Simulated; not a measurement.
Consider KNbO$_{3}$ (space group P4mm, No. 99).

```cif
data_KNbO3
_chemical_formula_sum 'Nb1 K1 O3'
_space_group_name_H-M_alt 'P 1'
_space_group_IT_number 1
_cell_length_a 3.97534
_cell_length_b 3.97534
_cell_length_c 4.10753
_cell_angle_alpha 90.000
_cell_angle_beta 90.000
_cell_angle_gamma 90.000
loop_
_space_group_symop_operation_xyz
  'x, y, z'
loop_
_atom_site_label
_atom_site_type_symbol
_atom_site_fract_x
_atom_site_fract_y
_atom_site_fract_z
_atom_site_occupancy
Nb1 Nb 0.50000 0.50000 0.45237 1
K1 K 0.00000 0.00000 0.93526 1
O1 O 0.50000 0.50000 0.90159 1
O2 O 0.50000 0.00000 0.40839 1
O3 O 0.00000 0.50000 0.40839 1
```

Level of theory: r2SCAN (plane waves to 500 eV, PAW, scalar-relativistic without spin-orbit coupling).

Base values:

The density comes out as 4.60 g/cm³. The width of the top valence band is 1.43 eV and the gap character is indirect, A → Γ. The smallest direct gap is 2.90 eV.

Perturbation: cell and atoms relaxed at a pressure of 18 GPa.

### Question
How does this affect the density, width of the top valence band, mean gap deformation potential ΔEg/Δln V, gap character and smallest direct gap?

### Answer
The density rises by 0.453 g/cm³ (4.60 g/cm³ → 5.06 g/cm³); the width of the top valence band falls by 0.20 eV to 1.23 eV; the mean gap deformation potential ΔEg/Δln V is -1.5 eV; the gap character remains indirect, A → Γ; the smallest direct gap falls by 0.037 eV, from 2.90 eV to 2.87 eV.

Load acts through the strain it causes; cell and atoms are relaxed under it. Stability against distortions was not tested. No other phases were tried under pressure. This is not the structure that KNbO3 has at room temperature and ambient pressure.

The program is a code for electronic structure.
